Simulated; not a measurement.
**(AlN)6/(VN)6 rock salt (001) superlattice on AlN (AlN held in this type, which need not be the stable form)**

A (001) superlattice of 6 layers of AlN and 6 of VN (both in the rock salt type), in-plane lattice that of AlN; the cell holds Al6N12V6 (AlN held in this type, which need not be the stable form). On relaxation the VN layers leave the ideal rock salt positions: the V planes pair up along the normal, with short and long spacings in turn, and V and N no longer lie at one height within a layer. The barriers are for this distorted structure. VN is a metal, and barriers are from its Fermi level to the edges of the other layer.

Calculation: PBE (plane waves to 420 eV, PAW). Scalar-relativistic, without spin–orbit coupling; the runs are not spin-polarised. Its k-point mesh 13×13×2, Fermi–Dirac width 0.05 eV.

* **period**: 25.00 Å
* **in-plane lattice vector**: 2.878 Å
* **strain of undistorted bulk VN held on this lattice, in plane and along the normal**: -1.12 %, then +0.61 %
* **hole barrier (PBE)**: 1.40 eV
* **electron barrier (PBE)**: 3.03 eV

```yaml
crystal:
  lattice:
    - [2.87831, 0.00000, 0.00000]
    - [0.00000, 2.87831, 0.00000]
    - [0.00000, 0.00000, 24.99724]
  atoms:
    - { symbol: Al, position: [0.00000, 0.00000, 0.00203] }
    - { symbol: N, position: [0.50000, 0.50000, 0.00187] }
    - { symbol: Al, position: [0.50000, 0.50000, 0.08356] }
    - { symbol: N, position: [0.00000, 0.00000, 0.08365] }
    - { symbol: Al, position: [0.00000, 0.00000, 0.16505] }
    - { symbol: N, position: [0.50000, 0.50000, 0.16504] }
    - { symbol: Al, position: [0.50000, 0.50000, 0.24646] }
    - { symbol: N, position: [0.00000, 0.00000, 0.24647] }
    - { symbol: Al, position: [0.00000, 0.00000, 0.32795] }
    - { symbol: N, position: [0.50000, 0.50000, 0.32786] }
    - { symbol: Al, position: [0.50000, 0.50000, 0.40948] }
    - { symbol: N, position: [0.00000, 0.00000, 0.40964] }
    - { symbol: V, position: [0.00000, 0.00000, 0.49921] }
    - { symbol: N, position: [0.50000, 0.50000, 0.49049] }
    - { symbol: V, position: [0.50000, 0.50000, 0.57225] }
    - { symbol: N, position: [0.00000, 0.00000, 0.58146] }
    - { symbol: V, position: [0.00000, 0.00000, 0.66885] }
    - { symbol: N, position: [0.50000, 0.50000, 0.66068] }
    - { symbol: V, position: [0.50000, 0.50000, 0.74266] }
    - { symbol: N, position: [0.00000, 0.00000, 0.75084] }
    - { symbol: V, position: [0.00000, 0.00000, 0.83926] }
    - { symbol: N, position: [0.50000, 0.50000, 0.83005] }
    - { symbol: V, position: [0.50000, 0.50000, 0.91230] }
    - { symbol: N, position: [0.00000, 0.00000, 0.92102] }
```
